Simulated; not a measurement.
A junction of AlAs and GaAs (zinc blende or diamond type) with the (001) plane, the lattice of AlAs, an extra in-plane strain of -1 %, plain interfaces has a valence offset of +0.52 eV and a conduction offset of -0.45 eV (GaAs less AlAs; cell of 6/6 layers).

Plane-wave PAW runs of the program at 420 eV without spin–orbit coupling: superlattices relaxed at PBE give the line-up of the potential, and HSE06 the edges of the strained bulks, on coarser meshes and at the points of PBE's edges. Conduction edges are the lowest valleys, and lattices are PBE's, which mostly lie over measured ones. Materials are held in the type named, stable or not, and perovskites are cubic and untilted by symmetry.

The pair is picked from cases where an offset moves by 0.05 eV or more; larger jumps than 0.2 eV per 1 % of strain, or 0.6 eV, are left out as doubtful line-ups.

**Question.** How do they change on going to an extra in-plane strain of -3 %, all else kept?

**Answer.** The valence offset stays within 0.05 eV, at +0.54 eV, and the conduction offset moves by +0.30 eV to -0.15 eV.
